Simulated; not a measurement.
Base system: ZnSiP2 in the chalcopyrite structure (space group I-42d, No. 122; a = 5.353 Å, c = 10.446 Å). Axes: x, y, z lie along a, b, c of the conventional cell.

Perturbation: tensile biaxial strain of 3.25 % in the plane normal to [001], as in epitaxy on a mismatched substrate; the out-of-plane cell vector and the atoms relax.

Levels (PAW, earlier PAW set): PBEsol (420 eV, no spin-orbit coupling); PBEsol+SOC (420 eV, spin-orbit coupling included).

The geometry is relaxed with PBEsol.

| Quantity | Result |
|---|---|
| PBEsol lowest conduction level above the VBM at special points | Γ 0.83 eV; M 1.41 eV; S₀ 1.52 eV; S 1.52 eV |
| PBEsol valence-band top at Γ | 0.00, -0.39, -0.39 eV |
| PBEsol gap character | direct at Γ |

With PBEsol+SOC at the same geometry, the lowest conduction level above the VBM at special points goes from Γ 0.83 eV; M 1.41 eV; S₀ 1.52 eV; S 1.52 eV to Γ 0.83 eV; M 1.40 eV; S₀ 1.52 eV; S 1.52 eV; the valence-band top at Γ (three highest Kramers pairs, from the VBM) goes from 0.00, -0.39, -0.39 eV to 0.00, -0.37, -0.42 eV; the gap character stays direct at Γ.

Single points use the geometry relaxed with PBEsol. Differences between runs with and without spin-orbit coupling are approximate. No phonon test of stability was made.
